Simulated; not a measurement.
AlP under load (space group Imm2), r2SCAN with spin-orbit coupling, rigid bands. Condition of this run: uniaxial stress along [110] of -1 GPa (compression positive) (the target of the relaxation). Band gap 1.86 eV, N_c = 7.98e18 cm⁻³ and N_v = 3.43e19 cm⁻³ at 300 K, conductivity masses along x (a = (0.01, 2.75, 2.73) Å; b = (2.75, 0.01, 2.73) Å; c = (2.76, 2.76, 0.00) Å) of 0.293 mₑ (electrons) and 0.677 mₑ (holes). Take k_BT = 0.02585 eV.

**Question.** A film of it is 8 nm thick, with its normal along x. Estimate the confinement energies in an infinite well.

**Answer.** ħ²π²/(2m t²) = 0.376 eV·nm²/(m/mₑ × t²) gives 20.1 meV for electrons and 8.68 meV for holes, so the gap would widen to about 1.89 eV. Finite barriers and nonparabolic bands lower this, and with several valleys or bands the heaviest mass along the normal sets the lowest level, not this average.

**Question.** What built-in voltage has an abrupt junction with N_A = 1e17 and N_D = 1e17 cm⁻³, all dopants ionised?

**Answer.** V_bi = E_g/e − (k_BT/e) ln(N_c N_v/(N_A N_D)) = 1.86 − 0.02585 × 10.22 = 1.60 V, for the computed gap.

**Question.** Find the intrinsic carrier density and the intrinsic Fermi level.

**Answer.** n_i = √(N_c N_v) exp(−E_g/2k_BT) = 1.65e19 × exp(−35.97) = 3.9e3 cm⁻³. The level lies (k_BT/2) ln(N_v/N_c) = 19 meV from mid-gap (positive towards the conduction band). Each 0.1 eV added to the gap lowers n_i by a factor of 6.9.

Rigid bands with the computed gap; masses take one relaxation time for all states.
